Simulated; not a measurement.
## ZrN with two functionals, biaxial strain +1.87 %, plane normal [001], relaxed out of plane

Base system: ZrN in the rock salt structure (space group Fm-3m, No. 225; a = 4.595 Å; relaxed with 0.1 eV smearing). Axes: x, y, z lie along the cube axes.

(Cell as relaxed with PBE.)

Levels (PAW): PBE (420 eV, scalar-relativistic without spin-orbit coupling); r2SCAN (500 eV, scalar-relativistic without spin-orbit coupling).

Each level relaxes its own structure.

```
base                        PBE      r2SCAN
-------------------  ----------  ----------
volume per atom        12.13 Å³    12.06 Å³
lattice parameter a  8.683 bohr  8.667 bohr
band gap                   zero        zero
```

It is then changed as follows: biaxial strain +1.87 %, plane normal [001], relaxed out of plane (Cartesian); in-plane vectors clamped, the third vector and the atoms free.

```csv
quantity,PBE,r2SCAN
shortest interatomic distance,4.309 bohr,4.300 bohr
out-of-plane strain,-0.75 %,-0.77 %
mean in-plane stress (compression positive),-9.8 GPa,-10.3 GPa
```

PBE's shortest interatomic distance lies 0.009 bohr above r2SCAN's (0.2 %); PBE's in-plane stress lies 0.5 GPa above r2SCAN's. Neither level is exact; r2SCAN is the comparison here, not a measurement.

Whether these cells are dynamically stable was not tested. All final runs are without spin polarisation. An odd electron count without spin: ZrN.
